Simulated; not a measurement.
## A constructed model of the (100) surface of fcc Pd, a pseudomorphic layer of Ru in the host's stacking (bottom of the slab: a bare face, its two planes held)

Method: PBE (plane waves to 420 eV, PAW).

Model: 7-atom slab, 12.1 Å thick at the start, 13x13x1 mesh, Fermi-Dirac 0.1 eV, dipole correction, 2 atoms held, the rest relaxed; held to the start's symmetry, so lower structures may exist; no spin, no spin-orbit, no U. It is one candidate, not shown to be the stable structure of the face.

```yaml
work_function_of_the_top_face: 5.14 eV
energy_released_by_relaxation: 0.40 eV  # depends on the guessed start, from which the Ru layer moved inward by 0.36 Å
cost: roughly 120 core-seconds
```
